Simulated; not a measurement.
We consider Al2O3 (C2/m, No. 12, 10 atoms in the cell; start mp-7048; a measured phase of this formula has another space group), described by PBEsol (PAW).

Settings: plane-wave cutoff 520 eV, 12×12×6 k mesh (along the axes of the cell as run), Fermi–Dirac smearing 0.01 eV, scalar-relativistic PAW data made under PBE.

Cell (relaxed at this level):

Space group C2/m (No. 12); a = 11.8109 Å, b = 2.9193 Å, c = 5.6354 Å, α = 90.00°, β = 104.07°, γ = 90.00°

```csv
atom,site,symmetry,x,y,z
Al,4i,m,0.0909,0.0000,0.7964
Al,4i,m,0.1580,0.5000,0.3175
O,4i,m,0.1617,0.0000,0.1098
O,4i,m,0.4951,0.0000,0.2569
O,4i,m,0.1733,0.0000,0.5658
```
(The calculation used a cell of 10 atoms; values per cell refer to that cell.)

Predict the band gap.


* **band gap**: 4.54 eV (on the SCF k mesh)

Note: the relaxation could not lower the start's symmetry, so the cell can be a saddle point above a distorted one.

The computed numbers hold no vibrational or temperature effects.

Cost on a shared machine: about 8 core-minutes (a rough figure).

A start named mp-… is a Materials Project structure, which need not be a measured phase.
